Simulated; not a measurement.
The reference is MoSe2 in the 2H-MoS2 type structure (space group P6_3/mmc, No. 194; a = 3.3049 Å, c = 13.0914 Å; layered, stacked along the Cartesian z axis).

Computed with r2SCAN+rVV10 (PAW, no spin-orbit coupling), earlier PAW set.

Base values:

- Smallest direct gap = 1.49 eV
- Lattice parameter a = 3.305 Å
- Width of the top valence band = 1.38 eV

Modification: full substitution Se → S, then cell and atoms are relaxed.

Question: Predict the new smallest direct gap.

Answer: The smallest direct gap grows by 0.25 eV, from 1.49 eV to 1.74 eV.

Question: What happens to the lattice parameter a?

Answer: The lattice parameter a drops by 0.132 Å, from 3.305 Å to 3.173 Å.

Question: What does the calculation give for the width of the top valence band after the change?

Answer: The width of the top valence band rises by 0.30 eV (1.38 eV → 1.68 eV).

No phonon test of stability was made.
